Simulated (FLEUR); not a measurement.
# FLEUR on TbCo₅ (P6/mmm, 6 atoms in the cell)

The first run did not converge. Several remedies were tried. Method: DFT, PBEsol, all-electron FLAPW (FLEUR), scalar-relativistic valence.

The input file:

```xml
<?xml version="1.0" encoding="UTF-8" standalone="no"?>
<fleurInput fleurInputVersion="0.39">
   <comment>
      TbCo5 crystal                                                                                       
   </comment>
   <calculationSetup>
      <cutoffs Kmax="3.8" Gmax="13.3" GmaxXC="13.3" numbands="0"/>
      <scfLoop itmax="60" minDistance="0.00001" maxIterBroyd="15" imix="Anderson" alpha="0.05" precondParam="0.0" spinf="2.0"/>
      <coreElectrons ctail="T" frcor="F" kcrel="0" coretail_lmax="0"/>
      <xcFunctional name="PBEs" relativisticCorrections="F"/>
      <magnetism jspins="2"/>
      <soc l_soc="F" theta="0.0" phi="0.0" spav="F"/>
      <expertModes spex="0" secvar="F"/>
      <geometryOptimization l_f="T" forcealpha="1.0" forcemix="BFGS" epsdisp="0.00001" epsforce="0.00001"/>
      <ldaU l_linMix="F" mixParam="0.05" spinf="1.0"/>
   </calculationSetup>
   <cell>
      <bzIntegration valenceElectrons="94.0" mode="gauss" fermiSmearingEnergy="0.00367493">
         <kPointListSelection listName="default-1"/>
         <!-- k-points included here -->
         <xi:include xmlns:xi="http://www.w3.org/2001/XInclude" href="kpts.xml"> </xi:include>
      </bzIntegration>
      <!-- symmetry operations included here -->
      <xi:include xmlns:xi="http://www.w3.org/2001/XInclude" href="sym.xml"> </xi:include>
      <bulkLattice scale="1.0">
         <bravaisMatrix>
            <row-1>    9.3187122002437608    -0.0000000576366468     0.0000000000000000</row-1>
            <row-2>   -4.6593560502331108     8.0702415248652404     0.0000000000000000</row-2>
            <row-3>    0.0000000000000000     0.0000000000000000     7.4595426987685318</row-3>
         </bravaisMatrix>
      </bulkLattice>
   </cell>
   <atomSpecies>
      <species name="Terbium (T6.000" element="Tb" atomicNumber="65">
         <mtSphere radius="2.68" gridPoints="925" logIncrement="0.014"/>
         <atomicCutoffs lmax="10" lnonsphr="8"/>
         <electronConfig flipSpins="F">
            <coreConfig>(1s1/2) (2s1/2) (2p1/2) (2p3/2) (3s1/2) (3p1/2) (3p3/2) (4s1/2) (3d3/2) (3d5/2) (4p1/2) (4p3/2) (4d3/2) (4d5/2)</coreConfig>
            <valenceConfig>(5s1/2) (5p1/2) (5p3/2) (6s1/2) (4f5/2) (4f7/2)</valenceConfig>
            <stateOccupation state="(4f5/2)" spinUp="3.0" spinDown="0.8571428571429"/>
            <stateOccupation state="(4f7/2)" spinUp="4.0" spinDown="1.1428571428571"/>
         </electronConfig>
         <energyParameters s="6" p="6" d="5" f="4"/>
         <lo type="SCLO" l="0" n="5" eDeriv="0"/>
         <lo type="SCLO" l="1" n="5" eDeriv="0"/>
      </species>
      <species name="Cobalt (Co3.000" element="Co" atomicNumber="27">
         <mtSphere radius="2.15" gridPoints="741" logIncrement="0.016"/>
         <atomicCutoffs lmax="8" lnonsphr="6"/>
         <electronConfig flipSpins="F">
            <coreConfig>(1s1/2) (2s1/2) (2p1/2) (2p3/2) (3s1/2)</coreConfig>
            <valenceConfig>(3p1/2) (3p3/2) (4s1/2) (3d3/2) (3d5/2)</valenceConfig>
            <stateOccupation state="(3d3/2)" spinUp="2.0" spinDown="0.8"/>
            <stateOccupation state="(3d5/2)" spinUp="3.0" spinDown="1.2"/>
         </electronConfig>
         <energyParameters s="4" p="4" d="3" f="4"/>
         <lo type="SCLO" l="1" n="3" eDeriv="0"/>
      </species>
   </atomSpecies>
   <atomGroups>
      <atomGroup species="Terbium (T6.000">
         <relPos label="                   1">.0000000000 .0000000000 .0000000000</relPos>
         <force calculate="T" relaxXYZ="TTT"/>
      </atomGroup>
      <atomGroup species="Cobalt (Co3.000">
         <relPos label="                   2">.0000000000 1.000/2.000 1.000/2.000</relPos>
         <relPos label="                   3">1.000/2.000 .0000000000 1.000/2.000</relPos>
         <relPos label="                   4">1.000/2.000 1.000/2.000 1.000/2.000</relPos>
         <force calculate="T" relaxXYZ="TTT"/>
      </atomGroup>
      <atomGroup species="Cobalt (Co3.000">
         <relPos label="                   5">1.000/3.000 -1.000/3.000 .0000000000</relPos>
         <relPos label="                   6">-1.000/3.000 1.000/3.000 .0000000000</relPos>
         <force calculate="T" relaxXYZ="TTT"/>
      </atomGroup>
   </atomGroups>
   <output dos="F" band="F" slice="F">
      <checks vchk="F" cdinf="F"/>
      <bandDOS minEnergy="-.5*Htr" maxEnergy="0.5*Htr" sigma="0.015" storeEVData="T"/>
      <vacuumDOS vacdos="F" integ="F" star="F" nstars="0" locx1="0.0" locy1="0.0" locx2="0.0" locy2="0.0" nstm="0" tworkf="0.0"/>
      <unfoldingBand unfoldBand="F" supercellX="1" supercellY="1" supercellZ="1"/>
      <plotting iplot="0" polar="F">
         <plot TwoD="T" vec1="  1.0  0.0  0.0" vec2="  0.0  1.0  0.0" vec3="  0.0  0.0  1.0" zero="  0.0  0.0  0.0" file="plot"/>
      </plotting>
      <chargeDensitySlicing numkpt="0" minEigenval="0.0" maxEigenval="0.0" nnne="0" pallst="F"/>
      <specialOutput eonly="F"/>
      <magneticCircularDichroism mcd="F" energyLo="-10.0" energyUp="0.0"/>
   </output>
  <!-- We include the file relax.xml here to enable relaxations (see documentation) -->
  <xi:include xmlns:xi="http://www.w3.org/2001/XInclude" href="relax.xml"> <xi:fallback/> </xi:include>
</fleurInput>

<!--
Command line when calling inpgen (only for documentation purposes):
inpgen -f inp.txt

Initial (original) inpgen input (only for documentation purposes):
TbCo5 crystal
&input film=f /
4.9312501314 -0.0000000305 0.0000000000
-2.4656250393 4.2705879015 0.0000000000
0.0000000000 0.0000000000 3.9474200000
1.8897261246
1.0 1.0 1.0

6
65 0.0000000000 0.0000000000 -0.0000000000 : 6.00
27 0.0000000000 0.5000000000 0.5000000000 : 3.00
27 0.5000000000 0.0000000000 0.5000000000 : 3.00
27 0.5000000000 0.5000000000 0.5000000000 : 3.00
27 0.3333333333 0.6666666667 0.0000000000 : 3.00
27 0.6666666667 0.3333333333 0.0000000000 : 3.00

&comp jspins=2 /
&exco xctyp='PBEs' /
&kpt div1=5 div2=5 div3=6 gamma=t /
&end /
-->
```

Log, with long lists cut:

```
 Iteration:     1   Distance:     167.55442907 me/bohr^3
 Iteration:     2   Distance:     133.07524069 me/bohr^3
 Iteration:     3   Distance:      53.65306822 me/bohr^3
 Iteration:     4   Distance:      49.86385304 me/bohr^3
 Iteration:     5   Distance:      92.30066298 me/bohr^3
   [... 51 lines left out ...]
 Iteration:    57   Distance:       0.12441390 me/bohr^3
 Iteration:    58   Distance:       0.34060901 me/bohr^3
 Iteration:    59   Distance:       0.03290974 me/bohr^3
 Iteration:    60   Distance:       0.02938660 me/bohr^3
 Run finished successfully
 Stop message:
   all done

[file out, last iteration]
             iter=     60
[...]
          total density-effective poten   -3.1081369274E+04
          total charge density-energy d   -5.4562495310E+02
 Updated energy parameters for spin:           1
 Updated energy parameters for spin:           2
[...]
 fermi energy and band-weighting factors:
   [... 6 lines left out ...]

[...]
FERMIE:
   [... lines left out ...]
          first approx. to ef    (T=0)  :   0.364025 htr   (energy of the highest occ. eigenvalue)
          total moment                 =    13.02626
 Direct bandgap for spin            1 :    6.4135104295339751E-003  Htr
 Direct bandgap for spin            2 :    6.4853061918490607E-004  Htr
   [... lines left out ...]
          valence density: spin= 1
[...]
     l-like charge
     atom     s        p        d        f        total
 -->  1    1.08193  2.96650  0.34502  6.95686   11.35524
 -->  2    0.18298  3.12976  4.27302  0.00784    7.59584
 -->  3    0.18426  3.12391  4.26962  0.00737    7.58723
          valence density: spin= 2
[...]
     l-like charge
     atom     s        p        d        f        total
 -->  1    1.08448  2.96315  0.42085  1.11722    5.58989
 -->  2    0.18527  3.15069  2.69865  0.00737    6.04381
 -->  3    0.18141  3.14745  2.72866  0.00737    6.06652
          total charge for spin  1=   53.513128
          interst. charge =       4.195906
          mt charge=             11.355242    7.595843    7.587225
          total charge for spin  2=   40.486872
          interst. charge =       4.632505
          mt charge=              5.589894    6.043814    6.066516
          total charge  =   94.000000
               n    l     j    energy       weight
```

Which changes of the SCF settings fix it?

Several could match; the one computed here: Convergence came with: precondParam: 0 → 0.7.

| change | ending | iterations | energy (eV/atom) | net moment (μB/atom) |
|---|---|---|---|---|
| imix: Anderson → aPulay | not converged | 60 | – | – |
| precondParam: 0 → 0.7 | converged | 55 | -84702.1901 | 2.17 |

The starting cell comes from a database of computed structures (which also holds hypothetical and non-ambient phases and stackings), without a prior relaxation at this level. Spin-orbit coupling is off. The Tb and Co spins were started parallel and stayed so. Real TbCo₅ is a ferrimagnet with the Tb spins opposite to those of Co, so the energy and net moment here aren't those of its ground state.
